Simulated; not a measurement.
## Effect of O → Te on PbTiO3

Base system: PbTiO3 in the cubic perovskite structure (space group Pm-3m, No. 221; a = 3.919 Å).

Perturbation: full substitution O → Te; the structure is relaxed again.

Method: PBEsol, spin-orbit coupling left out. k-mesh 9×9×9 (Γ-centred); smearing 0.05 eV (Fermi–Dirac).

The volume per atom rises by 17.91 Å³ (12.04 Å³ → 29.95 Å³) and the lattice parameter a increases by 1.391 Å, from 3.919 Å to 5.310 Å. The shortest interatomic distance goes up by 0.695 Å to 2.655 Å and the band gap becomes zero (base: 1.57 eV).

With Pb present, leaving out spin-orbit coupling can change the band edges. No phonon test of stability was made. As relaxed here, TiPbTe3 is a hypothetical phase, not in the database extracts checked. The final runs are not spin-polarised. Many cubic perovskites are stable only at high temperature; tilts and polar distortions were not tested. TiPbTe3 has a high density of states at the Fermi level and may be magnetic at this level. This is not the structure that PbTiO3 has at room temperature and ambient pressure.
